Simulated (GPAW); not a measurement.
**Short convergence ladders for Ru (P-3m1, 2 atoms in the cell)**

```
Ru
1.0
    1.35093    -2.33989     0.00000
    1.35093     2.33989     0.00000
    0.00000     0.00000     4.26716
Ru
2
Direct
  0.33333   0.66667   0.26172
  0.66667   0.33333   0.75000
```

Base method: PBE, GPAW PAW datasets PBE (gpaw-data 1.0.1) (plane waves; GPAW).

Base settings: mode = pw; ecut = 550 eV; xc = PBE; kpts = 7 7 4; mesh shift (steps) = 0 0 0; occupations.name = fermi-dirac; occupations.width = 0.1 eV; nbands = -6; convergence.density = 1e-05 e/electron; symmetry.symmorphic = false.

The count of work is k-points × plane waves × bands × iterations; it is no time. Core times come from one kind of shared machine, to one figure; runs under 30 s give none.

**Shifted k-point meshes**

In this ladder: kpts_shift = 0.5 0.5 0.5.

Only quantities that move along the ladder and can be compared are tabulated.

```csv
kpts,free energy less the last step's (meV/atom),pressure (GPa),largest difference of a force vector from the last step's (eV/Å),count of work / last,core time / last (rough)
2 2 2,67.66,10.02,0.792,0.0051,–
4 4 2,143.87,9.17,0.137,0.022,–
6 6 4,-14.16,5.73,0.074,0.085,0.2
8 8 5,10.05,6.27,0.040,0.19,0.2
10 10 6,-4.07,6.08,0.006,0.35,0.4
16 16 9,0.00,6.16,0.000,1.0,1
```

Coarsest kpts that holds the free energy within 5 meV/atom: not settled: the last two steps still differ by 4.1 meV/atom, over half the tolerance, so the ladder does not show it.

Coarsest kpts that holds the pressure within 1 GPa of the last step, with all finer ones: 6 6 4, at 0.085 of the last step's count of work and about 0.2 of the last step's time; the step before is off by 3.0 GPa.

Coarsest kpts that holds the forces within 0.02 eV/Å of the last step, with all finer ones: 10 10 6, at 0.35 of the last step's count of work and about 0.4 of the last step's time; the step before is off by 0.040 eV/Å.

**The k-point mesh at a smearing width of 0.3 eV**

In this ladder: occupations.width = 0.3 eV.

Only quantities that move along the ladder and can be compared are tabulated.

```tsv
kpts	free energy less the last step's (meV/atom)	pressure (GPa)	largest difference of a force vector from the last step's (eV/Å)	count of work / last
5 5 3	-4.33	7.79	0.025	0.022
7 7 4	1.72	8.81	0.023	0.039
10 10 6	1.10	8.62	0.007	0.11
15 15 9	-0.10	8.54	0.000	0.31
22 22 13	0.00	8.53	0.000	1.0
```

Coarsest kpts that holds the forces within 0.01 eV/Å of the last step, with all finer ones: 10 10 6, at 0.11 of the last step's count of work; the step before is off by 0.023 eV/Å.

Coarsest kpts that holds the free energy within 1 meV/atom of the last step, with all finer ones: 15 15 9, at 0.31 of the last step's count of work; the step before is off by 1.1 meV/atom.

Coarsest kpts that holds the pressure within 0.2 GPa of the last step, with all finer ones: 10 10 6, at 0.11 of the last step's count of work; the step before is off by 0.28 GPa.

**The mesh under tetrahedron occupations**

In this ladder: occupations.name = improved-tetrahedron-method; occupations.width = default.

Only quantities that move along the ladder and can be compared are tabulated.

```tsv
kpts	free energy less the last step's (meV/atom)	pressure (GPa)	largest difference of a force vector from the last step's (eV/Å)	count of work / last	core time / last (rough)
6 6 3	34.58	6.75	0.020	0.020	–
7 7 4	27.02	6.45	0.109	0.026	–
9 9 5	-5.65	5.87	0.022	0.046	–
14 14 8	0.21	5.91	0.000	0.19	0.3
21 21 12	0.09	5.88	0.005	0.62	0.7
26 26 15	0.00	5.88	0.000	1.0	1
```

Coarsest kpts that holds the free energy within 2 meV/atom of the last step, with all finer ones: 14 14 8, at 0.19 of the last step's count of work and about 0.3 of the last step's time; the step before is off by 5.7 meV/atom.

Coarsest kpts that holds the pressure within 0.05 GPa of the last step, with all finer ones: 9 9 5, at 0.046 of the last step's count of work; the step before is off by 0.57 GPa.

Coarsest kpts that holds the forces within 0.01 eV/Å of the last step, with all finer ones: 14 14 8, at 0.19 of the last step's count of work and about 0.3 of the last step's time; the step before is off by 0.022 eV/Å.

On the base run: the starting cell has typed, rounded lattice constants, without a prior relaxation at this level. Its lattice was rescaled by up to half a per cent. One atom was moved a little off its site on purpose. Spin polarisation is off. In the base run, with a pressure of about 7 GPa the cell is away from its equilibrium volume at this level. Without a gap this mesh is coarse (it stands for a supercell whose shortest vector is 17 Å).
